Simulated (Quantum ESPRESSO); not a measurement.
Density of states of a (101) slab of AlB2 (cut from a parent of space group no. 191; 12 atoms in the cell).

```yaml
crystal:
  lattice:
    - [2.94204, 0.00000, 0.00000]
    - [1.47102, 4.09726, 0.00000]
    - [0.00000, 0.00000, 17.77710]
  atoms:
    - { symbol: Al, position: [0.82045, 0.75958, 0.37636] }
    - { symbol: Al, position: [0.51380, 0.37288, 0.49049] }
    - { symbol: Al, position: [0.20715, 0.98618, 0.60462] }
    - { symbol: Al, position: [0.90050, 0.59948, 0.71874] }
    - { symbol: B, position: [0.40933, 0.58183, 0.28126] }
    - { symbol: B, position: [0.53823, 0.32403, 0.35734] }
    - { symbol: B, position: [0.10268, 0.19513, 0.39538] }
    - { symbol: B, position: [0.23158, 0.93733, 0.47147] }
    - { symbol: B, position: [0.79602, 0.80843, 0.50951] }
    - { symbol: B, position: [0.92492, 0.55063, 0.58559] }
    - { symbol: B, position: [0.48938, 0.42173, 0.62363] }
    - { symbol: B, position: [0.61827, 0.16393, 0.69971] }
```

Level of theory: revPBE, GBRV 1.5 ultrasoft (PBE) pseudopotentials (plane waves; Quantum ESPRESSO).

SCF settings: ecutwfc = 40 Ry; ecutrho = 200 Ry; occupations = smearing; smearing = cold; degauss = 0.0073499 Ry; input_dft = revpbe; mixing_mode = local-TF; potentials = {Al: al_pbe_v1.uspp.F.UPF, B: b_pbe_v1.4.uspp.F.UPF}; K_POINTS = automatic 8 8 1 0 0 0; conv_thr = 1e-10 Ry; mixing_beta = 0.2. Keys of the DOS step: nscf.calculation = nscf; nscf.verbosity = high; nscf.nbnd = 30; nscf.startingwfc = random; nscf.diago_thr_init = 1e-06; nscf.diagonalization = cg; nscf.K_POINTS = automatic 21 21 1 0 0 0; dos.x.fildos = dos.dat; dos.x.Emin = -15 eV; dos.x.Emax = 30 eV; dos.x.DeltaE = 0.05 eV; dos.x.ngauss = 0; dos.x.degauss = 0.02205 Ry.

The starting cell comes from a database of computed structures (which also holds hypothetical and non-ambient phases and stackings), without a prior relaxation at this level. The slab is cut from that crystal, and its faces are unrelaxed. Its lattice was rescaled in the plane by a random factor within 2.5 % of one. Spin polarisation is off, though cut faces can carry moments; the slab shows no gap. The two faces of this cut differ, and no dipole correction was used.

Total DOS (both spins), as means of the tabulated values in each energy bin; the zero is the program's Fermi level or highest filled level, and the curve is cut to this window:

```json
[
 {"E (eV)": "-7.80", "states/eV/cell": "2.22"},
 {"E (eV)": "-7.40", "states/eV/cell": "2.54"},
 {"E (eV)": "-7.00", "states/eV/cell": "2.69"},
 {"E (eV)": "-6.60", "states/eV/cell": "2.94"},
 {"E (eV)": "-6.20", "states/eV/cell": "2.79"},
 {"E (eV)": "-5.80", "states/eV/cell": "2.98"},
 {"E (eV)": "-5.40", "states/eV/cell": "2.94"},
 {"E (eV)": "-5.00", "states/eV/cell": "3.67"},
 {"E (eV)": "-4.60", "states/eV/cell": "3.49"},
 {"E (eV)": "-4.20", "states/eV/cell": "3.18"},
 {"E (eV)": "-3.80", "states/eV/cell": "3.74"},
 {"E (eV)": "-3.40", "states/eV/cell": "3.71"},
 {"E (eV)": "-3.00", "states/eV/cell": "3.43"},
 {"E (eV)": "-2.60", "states/eV/cell": "3.71"},
 {"E (eV)": "-2.20", "states/eV/cell": "2.93"},
 {"E (eV)": "-1.80", "states/eV/cell": "3.38"},
 {"E (eV)": "-1.40", "states/eV/cell": "2.60"},
 {"E (eV)": "-1.00", "states/eV/cell": "3.11"},
 {"E (eV)": "-0.60", "states/eV/cell": "3.67"},
 {"E (eV)": "-0.20", "states/eV/cell": "2.95"},
 {"E (eV)": "0.20", "states/eV/cell": "2.97"},
 {"E (eV)": "0.60", "states/eV/cell": "3.17"},
 {"E (eV)": "1.00", "states/eV/cell": "3.14"},
 {"E (eV)": "1.40", "states/eV/cell": "3.10"},
 {"E (eV)": "1.80", "states/eV/cell": "2.92"},
 {"E (eV)": "2.20", "states/eV/cell": "3.44"},
 {"E (eV)": "2.60", "states/eV/cell": "3.51"}
]
```

In the two bins beside zero the curve holds about 3 states/eV/cell.
